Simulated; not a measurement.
Take SrRuO3 in the cubic perovskite structure (space group Pm-3m, No. 221; a = 3.907 Å; ferromagnetic; a cell from a computed database, its experimental status unchecked) as the base.

Method: PBEsol, scalar-relativistic without spin-orbit coupling.

For the base:

Pressure: 0.0 GPa
Largest site moment: 0.70 μB

The change: every lattice vector is shortened by 5.97 %; the atoms relax in the strained cell.

Problem. What happens to the pressure?

Solution. The pressure goes from zero to 53.9 GPa.

Problem. Predict the new energy relative to the base.

Solution. The energy increases by 0.282 eV/atom.

Problem. What does the calculation give for the largest site moment after the change?

Solution. The largest site moment drops by 0.32 μB to 0.38 μB.

The magnetic state is the one reached from the starting moments; the real material's order can differ, and small cells can't hold many antiferromagnetic ones. Stability against distortions was not tested. No Hubbard U is applied, and correlation can decide whether such a compound is a metal. Many cubic perovskites are stable only at high temperature; tilts and polar distortions were not tested.
